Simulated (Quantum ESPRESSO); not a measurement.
# Input and output of a self-consistent single point for LaGe₂Pd₂ (I4/mmm, 5 atoms in the cell) (Quantum ESPRESSO)

Method of the run: LDA (PZ), GBRV 1.5 ultrasoft (LDA) pseudopotentials (plane waves; Quantum ESPRESSO 7.5).

The input file:

```fortran
&CONTROL
   calculation = 'scf'
   prefix = 'pwscf'
   outdir = './out'
   pseudo_dir = './'
   verbosity = 'high'
   tprnfor = .true.
   tstress = .true.
/
&SYSTEM
   ibrav = 0
   nat = 5
   ntyp = 3
   ecutwfc = 50
   ecutrho = 400
   occupations = 'smearing'
   smearing = 'fd'
   degauss = 0.0073499
/
&ELECTRONS
   conv_thr = 1.0e-11
/
ATOMIC_SPECIES
La   138.9055  la_lda_v1.uspp.F.UPF
Ge    72.6300  ge_lda_v1.4.uspp.F.UPF
Pd   106.4200  pd_lda_v1.4.uspp.F.UPF
CELL_PARAMETERS {angstrom}
  -2.1881960000     2.1881960000     5.0368840000
   2.1881960000    -2.1881960000     5.0368840000
   2.1881960000     2.1881960000    -5.0368840000
ATOMIC_POSITIONS {bohr}
La    0.0000000000    0.0000000000    0.0000000000
Ge    0.0000000000    0.0000000000   11.8813522055
Ge    0.0000000000    0.0000000000    7.1553103576
Pd    4.1350911470    0.0000000000    4.7591656408
Pd    0.0000000000    4.1350911470    4.7591656408
K_POINTS {automatic}
5 5 5  0 0 0
```

Log, with long lists cut:

```
     Message from routine setup:
     using ibrav=0 with symmetry is DISCOURAGED, use correct ibrav instead
     G-vector sticks info
     --------------------
     sticks:   dense  smooth     PW     G-vecs:    dense   smooth      PW
     Sum        3541    1773    525                88025    31043    5039

     bravais-lattice index     =            0
     lattice parameter (alat)  =      11.1712  a.u.
     unit-cell volume          =     651.0150 (a.u.)^3
     number of atoms/cell      =            5
     number of atomic types    =            3
     number of electrons       =        71.00
     number of Kohn-Sham states=           43
     kinetic-energy cutoff     =      50.0000  Ry
     charge density cutoff     =     400.0000  Ry
     scf convergence threshold =      1.0E-11
     mixing beta               =       0.7000
     number of iterations used =            8  plain     mixing
     Exchange-correlation=  SLA  PZ   NOGX NOGC
                           (   1   1   0   0   0   0   0)

     crystal axes: (cart. coord. in units of alat)
               a(1) = (  -0.370155   0.370155   0.852039 )
               a(2) = (   0.370155  -0.370155   0.852039 )
               a(3) = (   0.370155   0.370155  -0.852039 )

     reciprocal axes: (cart. coord. in units 2 pi/alat)
               b(1) = (  0.000000  1.350785  0.586828 )
               b(2) = (  1.350785  0.000000  0.586828 )
               b(3) = (  1.350785  1.350785  0.000000 )

     ./la_lda_v1.uspp.F.UPF
     Pseudo is Ultrasoft + core correction, Zval = 11.0
     Using radial grid of  995 points,  8 beta functions with:
     Q(r) pseudized with  8 coefficients,  rinner =    1.700   1.700   1.700
                                                       1.700   1.700   1.700
                                                       1.700

     ./ge_lda_v1.4.uspp.F.UPF
     Pseudo is Ultrasoft + core correction, Zval = 14.0
   [... lines left out ...]
         5        Pd     tau(   5) = (   0.0000000   0.3701551   0.4260195  )

   Crystallographic axes

     site n.     atom                  positions (cryst. coord.)
         1        La     tau(   1) = (  0.0000000  0.0000000  0.0000000  )
         2        Ge     tau(   2) = (  0.6241300  0.6241300  0.0000000  )
         3        Ge     tau(   3) = (  0.3758700  0.3758700  0.0000000  )
         4        Pd     tau(   4) = (  0.2500000  0.7500000  0.5000000  )
         5        Pd     tau(   5) = (  0.7500000  0.2500000  0.5000000  )

     number of k points=    18  Fermi-Dirac smearing, width (Ry)=  0.0073
                       cart. coord. in units 2pi/alat
        k(    1) = (   0.0000000   0.0000000   0.0000000), wk =   0.0160000
        k(    2) = (   0.2701570   0.2701570   0.0000000), wk =   0.0640000
        k(    3) = (   0.5403141   0.5403141   0.0000000), wk =   0.0640000
   [... 15 lines left out ...]

     Dense  grid:    88025 G-vectors     FFT dimensions: (  72,  72,  72)

     Smooth grid:    31043 G-vectors     FFT dimensions: (  54,  54,  54)

     Initial potential from superposition of free atoms

     starting charge      69.9699, renormalised to      71.0000

     negative rho (up, down):  2.294E-01 0.000E+00
     Self-consistent Calculation

     iteration #  1     ecut=    50.00 Ry     beta= 0.70
     Davidson diagonalization with overlap

---- Real-time Memory Report at c_bands before calling an iterative solver
           837 MiB given to the printing process from OS
           127 MiB allocation reported by mallinfo(arena+hblkhd)
------------------
     ethr =  1.00E-02,  avg # of iterations =  2.0

     negative rho (up, down):  1.427E-01 0.000E+00

     total energy              =    -919.01493046 Ry
     estimated scf accuracy    <       9.59866096 Ry

     iteration #  2     ecut=    50.00 Ry     beta= 0.70
     Davidson diagonalization with overlap

---- Real-time Memory Report at c_bands before calling an iterative solver
           901 MiB given to the printing process from OS
           142 MiB allocation reported by mallinfo(arena+hblkhd)
------------------
     ethr =  1.00E-02,  avg # of iterations =  5.3

     negative rho (up, down):  1.488E-01 0.000E+00

     total energy              =    -923.95062690 Ry
   [... lines left out ...]
     estimated scf accuracy    <       2.93373177 Ry

   [... 11 blocks of this kind left out ...]

     iteration # 15     ecut=    50.00 Ry     beta= 0.70
     Davidson diagonalization with overlap

---- Real-time Memory Report at c_bands before calling an iterative solver
           908 MiB given to the printing process from OS
           151 MiB allocation reported by mallinfo(arena+hblkhd)
------------------
     ethr =  2.01E-13,  avg # of iterations =  5.2

     negative rho (up, down):  2.154E-01 0.000E+00

     total energy              =    -926.30872613 Ry
     estimated scf accuracy    <          1.7E-10 Ry

     iteration # 16     ecut=    50.00 Ry     beta= 0.70
     Davidson diagonalization with overlap

---- Real-time Memory Report at c_bands before calling an iterative solver
           908 MiB given to the printing process from OS
           151 MiB allocation reported by mallinfo(arena+hblkhd)
------------------
     ethr =  2.01E-13,  avg # of iterations =  3.0

     negative rho (up, down):  2.154E-01 0.000E+00
     End of self-consistent calculation

          k = 0.0000 0.0000 0.0000 (  3861 PWs)   bands (ev):

   -36.2025 -36.2025 -36.1916 -36.1803 -36.1466 -36.1466 -18.4094 -10.2791
   -10.2031 -10.2031 -10.1416 -10.1345 -10.1322 -10.1264 -10.1264 -10.1173
   -10.0802  -2.1023  -1.9902  -1.9902   3.3898   6.1825   8.5012   9.8365
     9.8365   9.9310  11.1859  11.1859  11.5159  11.5857  11.9230  12.1506
    12.7666  12.8670  12.8670  13.8555  15.2674  15.2674  16.1706  16.4200
    16.5210  16.5722  16.5722

     occupation numbers
     1.0000   1.0000   1.0000   1.0000   1.0000   1.0000   1.0000   1.0000
     1.0000   1.0000   1.0000   1.0000   1.0000   1.0000   1.0000   1.0000
     1.0000   1.0000   1.0000   1.0000   1.0000   1.0000   1.0000   1.0000
     1.0000   1.0000   1.0000   1.0000   1.0000   1.0000   1.0000   1.0000
     1.0000   1.0000   1.0000   0.9423   0.0000   0.0000   0.0000   0.0000
     0.0000   0.0000   0.0000

          k = 0.2702 0.2702 0.0000 (  3897 PWs)   bands (ev):

   -36.2048 -36.1896 -36.1822 -36.1814 -36.1682 -36.1448 -18.4014 -10.2792
   -10.2049 -10.2042 -10.1411 -10.1335 -10.1319 -10.1278 -10.1266 -10.1183
   -10.0795  -2.1044  -2.0888  -2.0548   3.9219   6.2449   8.8251   9.4783
    10.1732  10.3166  10.5435  10.5450  11.3595  11.5109  11.5596  11.8949
    11.9034  13.4630  13.5708  13.5899  14.1419  16.0324  16.4434  16.4574
    16.5010  16.5164  16.5584

     occupation numbers
     1.0000   1.0000   1.0000   1.0000   1.0000   1.0000   1.0000   1.0000
     1.0000   1.0000   1.0000   1.0000   1.0000   1.0000   1.0000   1.0000
     1.0000   1.0000   1.0000   1.0000   1.0000   1.0000   1.0000   1.0000
     1.0000   1.0000   1.0000   1.0000   1.0000   1.0000   1.0000   1.0000
     1.0000   0.9988   0.9965   0.9957   0.4821   0.0000   0.0000   0.0000
     0.0000   0.0000   0.0000

   [... 16 blocks of this kind left out ...]

     the Fermi energy is    14.1347 ev

!    total energy              =    -926.30872613 Ry
     estimated scf accuracy    <          5.0E-12 Ry
     smearing contrib. (-TS)   =      -0.00625925 Ry
     internal energy E=F+TS    =    -926.30246688 Ry

     The total energy is F=E-TS. E is the sum of the following terms:
     one-electron contribution =    -415.96882462 Ry
     hartree contribution      =     267.46831801 Ry
     xc contribution           =    -225.90831415 Ry
     ewald contribution        =    -551.89364612 Ry

     convergence has been achieved in  16 iterations

     negative rho (up, down):  2.154E-01 0.000E+00

     Forces acting on atoms (cartesian axes, Ry/au):

     atom    1 type  1   force =    -0.00000000   -0.00000000    0.00000000
     atom    2 type  2   force =     0.00000000    0.00000000    0.00762230
     atom    3 type  2   force =     0.00000000    0.00000000   -0.00762230
     atom    4 type  3   force =     0.00000000    0.00000000    0.00000000
     atom    5 type  3   force =    -0.00000000   -0.00000000    0.00000000

     Total force =     0.010780     Total SCF correction =     0.000004

     negative rho (up, down):  2.154E-01 0.000E+00
          total   stress  (Ry/bohr**3)                   (kbar)     P=      -51.26
  -0.00036566  -0.00000000  -0.00000000          -53.79       -0.00       -0.00
  -0.00000000  -0.00036566  -0.00000000           -0.00      -53.79       -0.00
  -0.00000000  -0.00000000  -0.00031396           -0.00       -0.00      -46.19

   JOB DONE.
```

The run converged in 16 iterations.

The starting cell comes from a database of computed structures (which also holds hypothetical and non-ambient phases and stackings), without a prior relaxation at this level. Its lattice was rescaled by up to half a per cent. Spin polarisation is off. With a pressure of about -5 GPa the cell is away from its equilibrium volume at this level.

Cost on one core of a shared machine: roughly 2 min.
